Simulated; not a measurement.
Reference: Zn (P6_3/mmc), PBEsol, rigid bands (plane waves, PAW, scalar-relativistic); geometry: cell and atoms relaxed with PBEsol.

```cif
data_Zn2
_chemical_formula_sum 'Zn2'
_space_group_name_H-M_alt 'P 1'
_space_group_IT_number 1
_cell_length_a 2.57184
_cell_length_b 2.57184
_cell_length_c 5.04824
_cell_angle_alpha 90.000
_cell_angle_beta 90.000
_cell_angle_gamma 120.000
loop_
_space_group_symop_operation_xyz
  'x, y, z'
loop_
_atom_site_label
_atom_site_type_symbol
_atom_site_fract_x
_atom_site_fract_y
_atom_site_fract_z
_atom_site_occupancy
Zn1 Zn 0.33333 0.66667 0.25000 1
Zn2 Zn 0.66667 0.33333 0.75000 1
```

| Item | Result |
|---|---|
| density of states at the Fermi level per atom | 0.20 states/eV |
| Drude plasma energy | 9.2 eV |
| root-mean-square Fermi velocity | 15.2 ×10⁵ m/s |

Q: Swap Zn for Cd, keeping the structure type. How do these values move?

A: Cd (P6_3/mmc): volume per atom 14.5 to 21.2 Å³; density of states at the Fermi level per atom rises (0.20 states/eV to 0.23 states/eV); Drude plasma energy falls by about 12 %, on the border of what counts as a move (9.2 eV to 8.1 eV); root-mean-square Fermi velocity stays about the same (15.2 ×10⁵ m/s to 15.3 ×10⁵ m/s).

Q: Swap Zn for Os, keeping the structure type. How do these values move?

A: Os (P6_3/mmc): volume per atom 14.5 to 13.9 Å³; density of states at the Fermi level per atom rises (0.20 states/eV to 0.59 states/eV); Drude plasma energy stays about the same (9.2 eV to 8.6 eV); root-mean-square Fermi velocity falls (15.2 ×10⁵ m/s to 8.2 ×10⁵ m/s).

Q: Swap Zn for Hf, keeping the structure type. How do these values move?

A: Hf (P6_3/mmc): volume per atom 14.5 to 21.6 Å³; density of states at the Fermi level per atom rises (0.20 states/eV to 0.69 states/eV); Drude plasma energy falls (9.2 eV to 4.2 eV); root-mean-square Fermi velocity falls (15.2 ×10⁵ m/s to 4.6 ×10⁵ m/s).

Moves up to 12 % count as about the same. Metals at this level; values at 300 K, both spins, means over directions. As a rough test of the mesh, the Fermi surface's area from every second k point differs by up to 8 %. Zn's cell shape isn't fully relaxed at these settings: a tension of 2.3 GPa remains along c, though the mean pressure is near zero. Spin-orbit coupling is left out.

The missing spin-orbit coupling matters most for Hf (P6_3/mmc), Os (P6_3/mmc).
